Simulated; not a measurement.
Start from Sr in the fcc (Cu type) structure (space group Fm-3m, No. 225).

```yaml
crystal:
  lattice:
    - [0.00000, 3.01446, 3.01446]
    - [3.01446, 0.00000, 3.01446]
    - [3.01446, 3.01446, 0.00000]
  atoms:
    - { symbol: Sr, position: [0.00000, 0.00000, 0.00000] }
```

Cartesian axes are those of the cell as printed.

All numbers come from plane-wave PAW DFT at the PBE level (unnamed code 420 eV), no SOC.

For the base:

* **Shortest interatomic distance**: 4.263 Å

One thing is altered: compressive biaxial strain of 1.14 % in the plane normal to [001], as in epitaxy on a mismatched substrate; the out-of-plane cell vector and the atoms relax.

Q: What happens to the shortest interatomic distance?

A: The shortest interatomic distance falls by 0.049 Å (4.263 Å → 4.214 Å).

No phonon test of stability was made.
